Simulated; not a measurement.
Input and output of a self-consistent single point for a (001) slab of WSi2 (cut from a parent of space group no. 139; 6 atoms in the cell) (unnamed code).

Method of the run: PBE (plane waves, PAW; the unnamed code).

```xyz
6
Lattice="3.2004 0.0000 0.0000 0.0000 3.2004 0.0000 0.0000 0.0000 20.4794" Properties=species:S:1:pos:R:3 pbc="T T T"
Si     1.6002     1.6002    13.4794
Si     0.0000     0.0000     7.0000
W      0.0000     0.0000    12.1913
Si     0.0000     0.0000     9.5761
Si     1.6002     1.6002    10.9032
W      1.6002     1.6002     8.2880
```

Reference input (self-consistent single point, DFT, PBE, plane waves, default PAW files): basis.ecutwfc = 30.9 Ry; kpoints.mp_grid.grid = 9 9 1; hamiltonian.xc = pbe; hamiltonian.pseudopotentials = {kind: paw} (the program's default PAW files); scf.occupations.method = gaussian; scf.occupations.width = 0.0073 Ry. This run's input differs from it in these lines:

Unnamed-code input:
```diff
@@ -13,3 +13,3 @@
 basis:
-  ecutwfc: 30.9 Ry
+  ecutwfc: 21.7 Ry
 kpoints:
```

Output (repeated stretches shortened):

```
SCF iter   1: F=—  HF=-23311.576943 eV  |F-HF|=—  |Δ(HF+E_count)|=         —  Δρ=4.32e-3  dr2=2.81e-1  ethr=1.77e-3  ⟨swp⟩=9.6  Hψ=2606  notcnv=0
all-band conjugate gradients solve this SCF's bands
preconditioner: auto → LDOS
SCF iter   2: F=—  HF=-23311.561107 eV  |F-HF|=—  |Δ(HF+E_count)|=   1.58e-2  Δρ=1.67e-3  dr2=1.67e-2  ethr=6.38e-4  ⟨swp⟩=2.0  Hψ=649  notcnv=0  defer=11
   [... lines left out ...]
SCF iter   4: F=—  HF=-23311.559103 eV  |F-HF|=—  |Δ(HF+E_count)|=   5.91e-4  Δρ=1.87e-4  dr2=2.58e-4  ethr=9.61e-6  ⟨swp⟩=2.3  Hψ=630  notcnv=0  defer=11
SCF iter   5: F=—  HF=-23311.559095 eV  |F-HF|=—  |Δ(HF+E_count)|=   8.55e-6  Δρ=9.21e-5  dr2=2.92e-5  ethr=5.86e-7  ⟨swp⟩=2.6  Hψ=753  notcnv=0  defer=11
SCF iter   6: F=—  HF=-23311.557666 eV  |F-HF|=—  |Δ(HF+E_count)|=   1.43e-3  Δρ=1.97e-5  dr2=2.10e-6  ethr=6.64e-8  ⟨swp⟩=2.1  Hψ=622  notcnv=0  defer=6
SCF iter   7: F=-23311.557666 eV  HF=-23311.557666 eV  |F-HF|=6.01e-8  |Δ(HF+E_count)|=   3.81e-7  Δρ=4.70e-6  dr2=6.18e-8  ethr=2.27e-10  ⟨swp⟩=12.8  Hψ=2704  notcnv=0
SCF 1 converged in 7 iterations: F = -23311.557666 eV  dr2 = 6.18e-8
Free energy (F): -23311.557666 eV
Internal energy: -23311.536044 eV  (E = F + TS)
E sigma→0 (E₀):  -23311.546855 eV
Entropy (-TS):   -0.021622 eV (-3.604 meV/atom)
Fermi energy:    3.618967 eV
--- Forces (eV/Å), atoms counted from 1 ---
  atom   1  Si     0.00000000     0.00000000     0.15058164
  atom   2  Si     0.00000000     0.00000000    -0.15058164
  atom   3  W      0.00000000     0.00000000    -0.25531999
  atom   4  Si     0.00000000     0.00000000     0.23335037
  atom   5  Si     0.00000000     0.00000000    -0.23335037
  atom   6  W      0.00000000     0.00000000     0.25531999
--- Stress (GPa, compression-positive) ---
        0.761052       0.000000       0.000000
        0.000000       0.761052       0.000000
        0.000000       0.000000      -0.247479
  P = ⅓ Tr σ = 0.4249 GPa (4.249 kbar)
  The stress holds the Pulay correction. Without it, at fixed plane waves, as pw.x and ABINIT print it: P = -0.8557 GPa
```

The run converged in 7 iterations. Against the reference run the free energy goes up by 31.9 meV/atom and the largest force moves little (0.256 to 0.255 eV/Å).

The starting cell has typed, rounded lattice constants, without a prior relaxation at this level. The slab is cut from that crystal, and its faces are unrelaxed. Its lattice was rescaled by up to half a per cent. Spin-orbit coupling is off. Spin polarisation is off. The cutoff lies below the one recommended for these files.
